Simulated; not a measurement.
Structures of equal composition on the (111) surface of fcc Ir: a pseudomorphic layer of Re in the host's stacking; a pseudomorphic layer of Re in the other hollow. The slabs share one bottom face, and each structure is named by its start. These are constructed structures in small cells; real faces may alloy, dewet or reconstruct in larger ones, and not all known structures of the face are among them. Slabs of about 11 Å, Fermi-Dirac smearing of 0.1 eV. Bottom of the slabs: a bare face, its two planes held. Relaxed from the named starts with such symmetry as they have, on meshes of like density; energies extrapolated to zero smearing; spin only where a row says so; no spin-orbit coupling, no U. Brackets mark spin-polarised runs, whose order is one that fits the cell.

Computed with PBE (plane waves to 420 eV, PAW).

Problem. Order them by energy per 1x1 cell (lowest first) at the level PBE.

Solution. a pseudomorphic layer of Re in the other hollow (0.000 eV), a pseudomorphic layer of Re in the host's stacking (0.026 eV)
